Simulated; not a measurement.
Cu on the 1x1 (100) surface of rock-salt TiC (cut with top plane C + Ti), one in a 2x2 cell, started at the site 'top Ti'

Host crystal: rock-salt TiC, a metal or without a clear band gap (PBE).

The numbers are results of PBE (plane waves to 420 eV, PAW), not measurements.

Slab: 33 atoms, 6.6 Å thick at the start under the adsorbate (thin: gaps and levels are the slab's own); k 5x5x1, smearing 0.1 eV, dipole-corrected; 16 atoms held, the rest relaxed; start symmetry kept, larger cells not searched; no spin, no spin-orbit, no U, no dispersion correction. At the end it is bonded to Ti. In PBE this state lies 1.33 eV over the lowest of the starts that converged ('top C').

```json
{
  "adsorption energy against an atom of fcc Cu": "2.69 eV",
  "work_function_of_the_top_face": "4.06 eV",
  "change_of_the_work_function": "-0.40 eV",
  "change_of_the_step_from_the_bottom_to_the_top_vacuum_level_against_the_clean_slab": "-0.37 eV",
  "energy_released_by_relaxation": "0.32 eV",
  "height of the binding atom over the mean of the host atoms within 0.3 Å of the top one": "2.341 Å",
  "nearest_host_atoms_of_the_binding_atom": "Ti at 2.42 Å, C at 3.15 Å, C at 3.15 Å",
  "largest_move_of_a_host_atom": "0.02 Å",
  "cost": "roughly 17 core-minutes"
}
```

A negative adsorption energy means that the adsorbate is more stable on the surface than in its reference.
